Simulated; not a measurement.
Softest phonon (cm⁻¹; i marks imaginary) of cubic perovskite CsPbCl3 at the wave vectors of a 2×2×2 supercell: harmonic, and from the free-energy Hessian of the stochastic self-consistent harmonic approximation. Plane waves, PAW; each cell fixed at the static size of its functional, times the isotropic strain in length where given. The cell was generated from a structure type, relaxed within its symmetry, and need not be the phase found at ambient conditions. Spin-orbit coupling is not included. Melting and other phases are not modelled, and a real frequency shows local stability alone: a distorted phase can still lie lower.

| run | V (Å³/atom) | harmonic | 300 K | 600 K |
|---|---|---|---|---|
| PBEsol | 35.48 | 51i | 20i ± 1.3 | 13i ± 17.1 |
| PBE | 37.74 | 46i | 15i ± 1.4 | 4i ± 18.0 |

Q: How does PBE differ from PBEsol here, at zero strain?

A: PBE's static volume is +6.4 % against PBEsol's. Its softest harmonic mode is 46i against 51i cm⁻¹, and at 300 K 15i against 20i cm⁻¹. The softest mode need not be the same one in both.

The PAW data sets were generated under PBE and serve the other functionals too.
